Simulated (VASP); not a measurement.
## HgS: energy against strain

HgS (zinc blende, F-43m, 26.994 Å³/atom and stress up to 0.10 GPa in the relaxed cell, cube axes along x, y and z) under a strain ε along a cube axis (axis z), the other axes held. PBE in VASP (plane waves, PAW), 480 eV, 10×10×10 Γ-centred mesh, Methfessel-Paxton smearing 0.10 eV; ions are relaxed, or left where forces stay under 0.02 eV/Å, within the symmetry of each cell. Against the start cell, which lies near the measured one, the relaxed cell differs by 7.9 % in volume; the values below rest on it.

Here s stands for strain and y for E less E0.

| strain (%) | E less E0 (meV/atom) |
|---|---|
| -1.50 | 1.38 |
| -1.00 | 0.65 |
| -0.50 | 0.20 |
| 0.00 | 0.00 |
| 0.50 | 0.05 |
| 1.00 | 0.36 |
| 1.50 | 0.92 |
| 3.00 | ? |

The 7 complete rows are fitted with a parabola, y against s. Least squares gives y = -0.003 - 0.1507·s + 0.5119·s². Residuals (row less fit): 0.005, -0.010, 0.000, 0.003, 0.000, 0.002, -0.003; standard error 0.006 (degrees of freedom: 4). Twice the quadratic coefficient over the volume, 2 × 0.5119 meV × 10⁴ × 0.1602 / 26.994 Å³, is the elastic constant C11 = 60.8 ± 0.3 GPa (± standard error of the fit, which holds the terms cut off).

Question: Predict the withheld y at s = 3.00 from the fit, and compare with the calculation.

Answer: y = -0.003 - 0.1507 × 3.0 + 0.5119 × 3.0² = 4.152 meV/atom. The calculation gives 4.08 meV/atom, 0.072 meV/atom below the prediction (1.8 % of the range of y in the table). The row lies outside the fitted rows, so this is an extrapolation. The scatter of the fitted rows lies at the last printed digit.

A polynomial of degree 3 through the 12 other runs of the series gives 4.07 there, so most of the miss is curvature that the fit leaves out. This level leaves no gap over 0.05 eV at strain -1.50, -1.00, -0.50, 0.00, 0.50, 1.00, 1.50, 3.00 %. Spin-orbit coupling is left out, which can shift these values for the heavy elements here. HgS is here metacinnabar; cinnabar is the stable form. Rows are the converged runs of the series near zero and its far end, less any whose ions stayed unrelaxed beside relaxed ones; series whose fitted rows scatter by over a few per cent of the range, as at a crossing or softening among them, aren't shown in this form. Most that stay on the fit to the last digits aren't either.
